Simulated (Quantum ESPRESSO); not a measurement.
# Several settings converged on VRe (Cmmm, 2 atoms in the cell)

```xyz
2
Lattice="1.5073 2.1757 0.0000 -1.5073 2.1757 0.0000 0.0000 0.0000 4.2094" Properties=species:S:1:pos:R:3 pbc="T T T"
V     -1.5073     0.0000    -2.1047
Re     0.0000     0.0000     0.0000
```

Base method: LDA (PZ), GBRV 1.5 ultrasoft (LDA) pseudopotentials (plane waves; Quantum ESPRESSO).

Base settings: ecutwfc = 50 Ry; ecutrho = 400 Ry; occupations = smearing; smearing = fd; degauss = 0.0073499 Ry; potentials = {V: v_lda_v1.4.uspp.F.UPF, Re: re_lda_v1.2.uspp.F.UPF}; K_POINTS = automatic 6 6 4 0 0 0; conv_thr = 1e-10 Ry; mixing_beta = 0.5.

Core times come from one kind of shared machine, to one figure; runs under 30 s give none.

**Zone-centre phonons against the cutoff**

In this ladder: ph.x.tr2_ph = 1e-14; ph.x.fildyn = dyn.G; dynmat.x.fildyn = dyn.G; dynmat.x.asr = crystal. Moved along: ecutrho.

The mesh stays at the base's, so the ladder's end is converged at best in this setting alone.

Frequencies are those of the unrelaxed cell, without the LO-TO term of polar crystals.

Only quantities that move along the ladder and can be compared are tabulated.

| ecutwfc | highest zone-centre frequency (cm⁻¹) |
|---|---|
| 25 Ry | 278.9 |
| 30 Ry | 286.1 |
| 35 Ry | 286.2 |
| 50 Ry | 286.4 |
| 75 Ry | 286.6 |

Coarsest ecutwfc that holds the highest zone-centre frequency within 2 cm⁻¹ of the last step, with all finer ones: 30 Ry; the step before is off by 7.7 cm⁻¹.

**Zone-centre phonons against the mesh**

In this ladder: ph.x.tr2_ph = 1e-14; ph.x.fildyn = dyn.G; dynmat.x.fildyn = dyn.G; dynmat.x.asr = crystal.

Frequencies are those of the unrelaxed cell, without the LO-TO term of polar crystals.

Only quantities that move along the ladder and can be compared are tabulated.

| K_POINTS | highest zone-centre frequency (cm⁻¹) | core time / last (rough) |
|---|---|---|
| automatic 4 4 2 0 0 0 | 281.1 | 0.3 |
| automatic 5 5 3 0 0 0 | 280.8 | 0.4 |
| automatic 8 8 5 0 0 0 | 280.3 | 0.7 |
| automatic 10 10 6 0 0 0 | 285.7 | 1 |

Coarsest K_POINTS that holds the highest zone-centre frequency within 2 cm⁻¹: not settled: the last two steps still differ by 5.4 cm⁻¹, over half the tolerance, so the ladder does not show it.

Agreement between neighbours does not prove convergence: automatic 4 4 2 0 0 0 and automatic 5 5 3 0 0 0 differ by 0.3 cm⁻¹ in the highest zone-centre frequency, yet lie up to 4.9 cm⁻¹ from the last step, which is itself not shown to be converged.

**Zone-centre phonons against the SCF threshold**

In this ladder: ph.x.tr2_ph = 1e-14; ph.x.fildyn = dyn.G; dynmat.x.fildyn = dyn.G; dynmat.x.asr = crystal.

The mesh stays at the base's, so the ladder's end is converged at best in this setting alone.

Frequencies are those of the unrelaxed cell, without the LO-TO term of polar crystals.

Only quantities that move along the ladder and can be compared are tabulated.

| conv_thr | highest zone-centre frequency (cm⁻¹) | core time / last (rough) |
|---|---|---|
| 7.3e-05 Ry | 281.0 | 0.9 |
| 7.3e-07 Ry | 285.4 | 0.9 |
| 7.3e-09 Ry | 286.7 | 1 |
| 7.3e-13 Ry | 286.4 | 1 |

Coarsest conv_thr that holds the highest zone-centre frequency within 2 cm⁻¹ of the last step, with all finer ones: 7.3e-07 Ry; the step before is off by 5.5 cm⁻¹.

On the base run: the starting cell comes from a database of computed structures (which also holds hypothetical and non-ambient phases and stackings), without a prior relaxation at this level. Its lattice was rescaled by up to half a per cent. Spin polarisation is off. In the base run, with a pressure of about -8 GPa the cell is away from its equilibrium volume at this level. Without a gap this mesh is coarse (it stands for a supercell whose shortest vector is 16 Å).
